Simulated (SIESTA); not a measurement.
SIESTA run on a (001) slab of Al2Cu (cut from a parent of space group no. 140; 24 atoms in the cell): self-consistent single point.

Computed with GGA PBE, numerical atomic orbitals DZP, PseudoDojo PBE standard norm-conserving potentials (rewritten from UPF to PSML) (SIESTA).

The input file:

```
# files in the folder: Al.psml Cu.psml (PseudoDojo PBE standard)
SystemName  Al2Cu
SystemLabel siesta

NumberOfAtoms                24
NumberOfSpecies              2
%block ChemicalSpeciesLabel
  1 13 Al
  2 29 Cu
%endblock ChemicalSpeciesLabel
LatticeConstant              1.0 Ang
%block LatticeVectors
     5.877790000    0.000000000    0.000000000
     0.000000000    5.877790000    0.000000000
     0.000000000    0.000000000   22.374600000
%endblock LatticeVectors
AtomicCoordinatesFormat      Ang
%block AtomicCoordinatesAndAtomicSpecies
     0.932276272    2.006618728   10.589092694  1
     4.945513728    3.871171272   10.589092694  1
     0.932276272    3.871171272    8.196397720  1
     4.945513728    2.006618728    8.196397720  1
     3.871171272    4.945513728    8.196397720  1
     2.006618728    0.932276272    8.196397720  1
     3.871171272    0.932276272   10.589092694  1
     2.006618728    4.945513728   10.589092694  1
     0.932276272    2.006618728   15.374594517  1
     4.945513728    3.871171272   15.374594517  1
     0.932276272    3.871171272   12.981810044  1
     4.945513728    2.006618728   12.981810044  1
     3.871171272    4.945513728   12.981810044  1
     2.006618728    0.932276272   12.981810044  1
     3.871171272    0.932276272   15.374594517  1
     2.006618728    4.945513728   15.374594517  1
     0.000000000    0.000000000    9.392700458  2
     0.000000000    0.000000000    7.000005483  2
     2.938895000    2.938895000    7.000005483  2
     2.938895000    2.938895000    9.392700458  2
     0.000000000    0.000000000   14.178202280  2
     0.000000000    0.000000000   11.785507306  2
     2.938895000    2.938895000   11.785507306  2
     2.938895000    2.938895000   14.178202280  2
%endblock AtomicCoordinatesAndAtomicSpecies

XC.functional                GGA
XC.authors                   PBE
PAO.BasisSize                DZP
PAO.EnergyShift              0.005 Ry
MeshCutoff                   350 Ry
%block kgrid.MonkhorstPack
    7   0   0  0.0
    0   7   0  0.0
    0   0   1  0.0
%endblock kgrid.MonkhorstPack
OccupationFunction           MP
OccupationMPOrder            0
ElectronicTemperature        1578.21 K
Slab.DipoleCorrection        vacuum

MaxSCFIterations             150
SCF.Mixer.Method             Broyden
SCF.Mixer.Weight             0.2
SCF.Mixer.History            8
SCF.DM.Tolerance             1.0E-04
Diag.ParallelOverK           true
WriteForces                  true
Charge.Mulliken              end
```

Output, abridged:

```
        iscf     Eharris(eV)        E_KS(eV)     FreeEng(eV)     dDmax    Ef(eV) dHmax(eV)
   scf:    1   -35005.512715   -39918.479634   -39918.711893  1.677234 -1.002529261.592522
Dipole moment in unit cell =      -0.0000       0.0000    1868.4169 D
Electric field for dipole correction =     0.000000    -0.000000   -91.058592 eV/Ang/e
   scf:    2   117151.148430     7422.312285     7422.081749216.815061-12.792390**********
Dipole moment in unit cell =      -0.0000       0.0000     281.9555 D
Electric field for dipole correction =     0.000000    -0.000000   -13.741299 eV/Ang/e
   [... lines left out ...]
   scf:   18   -42275.088945   -42275.088962   -42275.183752  0.000099 -4.116152  0.002386
Dipole moment in unit cell =      -0.0000       0.0000       0.1663 D
Electric field for dipole correction =     0.000000    -0.000000    -0.008104 eV/Ang/e
   scf:   19   -42275.088958   -42275.088960   -42275.183753  0.000086 -4.116507  0.001058
Dipole moment in unit cell =      -0.0000       0.0000       0.1660 D
Electric field for dipole correction =     0.000000    -0.000000    -0.008088 eV/Ang/e
   scf:   20   -42275.088959   -42275.088960   -42275.183753  0.000074 -4.116617  0.000731
SCF Convergence by DM+H criterion
max |DM_out - DM_in|         :     0.0000743851
max |H_out - H_in|      (eV) :     0.0007309403
SCF cycle converged after 20 iterations

Using DM_out to compute the final energy and forces
Dipole moment in unit cell =      -0.0000       0.0000       0.1660 D
Electric field for dipole correction =     0.000000    -0.000000    -0.008088 eV/Ang/e

siesta: E_KS(eV) =           -42275.0890

siesta: E_KS - E_eggbox =    -42275.0890

siesta: Atomic forces (eV/Ang):
     1   -0.029699    0.029699   -0.004392
     2    0.029699   -0.029699   -0.004392
     3    0.067242    0.067242   -0.265737
   [... 21 lines left out ...]
   Tot    0.000000   -0.000000    0.003366
   Max    0.968061
   Res    0.193458    sqrt( Sum f_i^2 / 3N )
   Max    0.968061    constrained

   [... lines left out ...]
siesta: FreeEng =    -42275.183753
siesta: Cell volume =        773.006973 Ang**3
siesta:          23.75595958         17.29503896  kBar
   [... lines left out ...]
    17    -0.050059   19.050059  Cu
    18     0.328837   18.671163  Cu
    19     0.328836   18.671164  Cu
    20    -0.050059   19.050059  Cu
    21     0.186051   18.813949  Cu
    22     0.039462   18.960538  Cu
    23     0.039462   18.960538  Cu
    24     0.186051   18.813949  Cu
 Total    -0.000000

siesta: Electric dipole (a.u.)  =   -0.000000    0.000000    0.065290
siesta: Electric dipole (Debye) =   -0.000000    0.000000    0.165951
```

The run converged in 20 iterations. For comparison: a first run was changed to give this one (lattice scaled in the plane by 0.97), and from it to this one the free energy rises by 11.6 meV/atom and the largest force goes from 0.933 to 0.968 eV/Å.

The starting cell comes from a database of computed structures (which also holds hypothetical and non-ambient phases and stackings), without a prior relaxation at this level. The slab is cut from that crystal, and its faces are unrelaxed. Its lattice was rescaled in the plane by a random factor within 2.5 % of one. For this run, on top of that: lattice scaled in the plane by 0.97. Spin polarisation is off. Values carry the incompleteness of an atom-centred basis.

Cost on one core of a shared machine: roughly 8 min.
